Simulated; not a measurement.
# Response to strain in BAs

Start from BAs in the zinc blende structure (space group F-43m, No. 216).

```
CELL_PARAMETERS angstrom
      0.00000     2.39193     2.39193
      2.39193     0.00000     2.39193
      2.39193     2.39193     0.00000
ATOMIC_POSITIONS crystal
  B  0.00000 0.00000 0.00000
  As 0.25000 0.25000 0.25000
```

Cartesian axes are those of the cell as printed.

Strains are applied to the cell and any free atomic positions relax.

The values are results of r2SCAN, no SOC, not measurements.

Candidates:
(a) uniaxial strain ε_zz = +3.00 %
(b) uniaxial strain ε_zz = +2.50 %
(c) uniaxial strain ε_zz = +1.50 %
(d) uniaxial strain ε_zz = +0.50 %

Notes on the quantities. energy relative to the base: free energy F.

Q: Order them by energy relative to the base, lowest first.

A: (d) uniaxial strain ε_zz = +0.50 % (+0.3 meV/atom), (c) uniaxial strain ε_zz = +1.50 % (+2.7 meV/atom), (b) uniaxial strain ε_zz = +2.50 % (+7.6 meV/atom), (a) uniaxial strain ε_zz = +3.00 % (+11 meV/atom)

Whether these cells are dynamically stable was not tested.
